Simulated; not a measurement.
Starting structure for Li on the 1x1 (101) surface of anatase TiO2 (cut with top plane O), one in a 2x1 cell, started at the site 'over Ti at depth 0.9 Å'.

Host crystal: anatase TiO2, with a band gap (PBE, scalar-relativistic without spin-orbit coupling).

```xyz
37
Lattice="7.5975 0.0000 0.0000 1.8994 5.2090 0.0000 0.0000 0.0000 28.5000" Properties=species:S:1:pos:R:3 pbc="T T T"
O      1.8994     2.2734     9.5548
O      5.6981     2.2734     9.5548
Ti     1.8994     3.8696    10.4672
Ti     5.6981     3.8696    10.4672
O      3.7988     4.3968    10.2347
O      7.5975     4.3968    10.2347
O      3.7988     0.6610    10.9426
O      7.5975     0.6610    10.9426
Ti     1.8994     1.0646    10.9433
Ti     5.6981     1.0646    10.9433
O      1.8994     2.8956    11.9562
O      5.6981     2.8956    11.9562
O      1.8994     0.6402    13.0347
O      5.6981     0.6402    13.0347
Ti     1.8994     2.3918    13.9586
Ti     5.6982     2.3918    13.9586
O      3.7988     2.8112    14.0001
O      7.5975     2.8112    14.0001
O      1.8994     4.3244    14.4999
O      5.6981     4.3244    14.4999
Ti     3.7987     4.7437    14.5414
Ti     7.5975     4.7437    14.5414
O      1.8994     1.2863    15.4653
O      5.6981     1.2863    15.4653
O      3.7987     4.2399    16.5438
O      7.5975     4.2399    16.5438
Ti     1.8994     0.8619    17.5567
Ti     5.6981     0.8619    17.5567
O      3.7988     1.2655    17.5574
O      7.5975     1.2655    17.5574
O      1.8994     2.7387    18.2653
O      5.6981     2.7387    18.2653
Ti     3.7988     3.2660    18.0328
Ti     7.5975     3.2660    18.0328
O      3.7988     4.8621    18.9452
O      7.5975     4.8621    18.9452
Li     3.7988     3.2660    20.9852
```

Calculation: PBE (plane waves to 420 eV, PAW).

Slab: 37 atoms, 9.4 Å thick at the start under the adsorbate (thin: gaps and levels are the slab's own); k 3x4x1, smearing 0.01 eV, dipole-corrected; 14 atoms held, the rest relaxed; no symmetry held; spin-polarised, no spin-orbit, no U, no dispersion correction. Held atoms (counted from 1): 1, 2, 3, 4, 5, 6, 7, 8, 9, 10, 11, 12, 13, 14.

Question: Which atoms move most when this structure relaxes, how far, and what energy is gained?

Answer: the energy falls by 2.61 eV. The run ends with a moment of 0.5 μB a cell, a value that depends on the mesh. At the end Li is bonded to 3 O, at 1.88 to 1.99 Å. In PBE it is, or lies within 0.03 eV of, the lowest of the starts that converged. Moves over a fifth of the largest (Å, atoms counted from 1):

```json
[
 {"atom": "Li37", "Δx": "1.90", "Δy": "1.77", "Δz": "-1.71"}
]
```

Path of the relaxation:

```json
[
 {"step": "1", "E − E_final (eV)": "2.615", "largest force component (eV/Å)": "1.519"},
 {"step": "5", "E − E_final (eV)": "1.723", "largest force component (eV/Å)": "0.347"},
 {"step": "8", "E − E_final (eV)": "1.529", "largest force component (eV/Å)": "0.199"},
 {"step": "12", "E − E_final (eV)": "1.398", "largest force component (eV/Å)": "0.180"},
 {"step": "15", "E − E_final (eV)": "1.198", "largest force component (eV/Å)": "0.452"},
 {"step": "19", "E − E_final (eV)": "0.389", "largest force component (eV/Å)": "0.750"},
 {"step": "22", "E − E_final (eV)": "0.022", "largest force component (eV/Å)": "0.327"},
 {"step": "26", "E − E_final (eV)": "0.000", "largest force component (eV/Å)": "0.011"}
]
```
